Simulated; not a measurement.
Consider InN in the zinc blende structure (space group F-43m, No. 216; a = 4.999 Å).

The other end (x = 1) is GaN in the zinc blende structure (space group F-43m, No. 216): 11.37 Å³/atom, gap 2.17 eV; this end may not be an ambient phase.

Calculations: r2SCAN, no spin-orbit coupling.

Base values:

```
Property  Result
--------  ------
Band gap    zero
```

The change: Ga replaces 50.0 % of the In, ordered in a cell of 8 atoms (starting symmetry Cm) and fully relaxed.

Starting cell:

```
CELL_PARAMETERS angstrom
      0.00000    -2.38086    -2.38086
     -2.38086    -2.38086     4.76171
     -4.76171     2.38086    -2.38086
ATOMIC_POSITIONS crystal
  N  0.31250 0.62500 0.43750
  N  0.81250 0.62500 0.93750
  N  0.06250 0.12500 0.68750
  N  0.56250 0.12500 0.18750
  Ga 0.00000 0.00000 0.00000
  In 0.50000 0.00000 0.50000
  Ga 0.75000 0.50000 0.25000
  In 0.25000 0.50000 0.75000
```

Q: What does the calculation give for the band gap and valence-band top at Γ after the change?

A: The band gap changes from zero to 0.67 eV; the valence-band top at Γ (three highest levels, from the VBM) comes out as 0.00, -0.11, -0.18 eV.

These are small ordered cells, not random alloys; other orderings at the same x differ. No phonon test of stability was made. The final runs are not spin-polarised. This is not the structure that InN has at room temperature and ambient pressure. This is not the structure that GaN has at room temperature and ambient pressure. A zero or small gap of InN can be the functional's error rather than a property of the material.
